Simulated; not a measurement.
Total g(r) from a molecular-dynamics run [in the run: Γ point only, which a denser mesh shifts by -0.7 GPa in pressure and 0.04 eV/Å in forces]. All values below come from PBE (plane waves, PAW).

(r (Å), g(r)): (1.02, 0.00); (1.14, 0.00); (1.26, 0.00); (1.38, 0.00); (1.50, 0.00); (1.62, 0.00); (1.74, 0.35); (1.86, 4.93); (1.98, 1.55); (2.10, 1.56); (2.22, 2.17); (2.34, 0.12); (2.46, 0.00); (2.58, 0.00); (2.70, 0.00); (2.82, 0.01); (2.94, 0.59); (3.06, 3.87); (3.18, 1.30); (3.30, 0.04); (3.42, 0.11); (3.54, 2.39); (3.66, 3.34); (3.78, 1.17); (3.90, 0.28); (4.02, 0.01); (4.14, 0.01); (4.26, 0.41)

Problem. Which system gave this curve?
A) GaSb (zinc blende), crystal, 315 K, 3.9 GPa
B) Be2C (antifluorite type), crystal, 308 K
C) Si15B, liquid, 1459 K (no melting point cited, so perhaps supercooled)
D) Si15P, liquid, 1708 K

Solution. B, Be2C (antifluorite type), crystal, 308 K
